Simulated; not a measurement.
ZnGeAs2: response to strain

Start from ZnGeAs₂ in the chalcopyrite structure (space group I-42d, No. 122; a = 5.6549 Å, c = 11.1873 Å). Axes: x, y, z lie along a, b, c of the conventional cell.

Strains are applied to the cell and any free atomic positions relax.

Level of theory: Kohn–Sham DFT with the PBEsol functional, run with PAW and 420 eV plane waves, no spin-orbit coupling.

Notes on the quantities. pressure: mean of the normal stresses, compression positive; energy relative to the base: free energy F.

```tsv
variant	pressure	energy relative to the base	band gap	width of the top valence band	volume per atom
base	0.01 GPa	0 meV/atom	0.16 eV	1.50 eV	22.36 Å³
uniaxial strain ε_zz = −3.00 %	2.22 GPa	+6.7 meV/atom	0.26 eV	1.72 eV	21.69 Å³
uniaxial strain ε_zz = −2.25 %	1.63 GPa	+3.8 meV/atom	0.23 eV	1.66 eV	21.86 Å³
uniaxial strain ε_zz = −1.50 %	1.07 GPa	+1.7 meV/atom	0.21 eV	1.61 eV	22.02 Å³
uniaxial strain ε_zz = −0.75 %	0.53 GPa	+0.4 meV/atom	0.18 eV	1.56 eV	22.19 Å³
```

Stability against distortions was not tested. The zero or small gap of ZnGeAs2 can change with the level of theory.
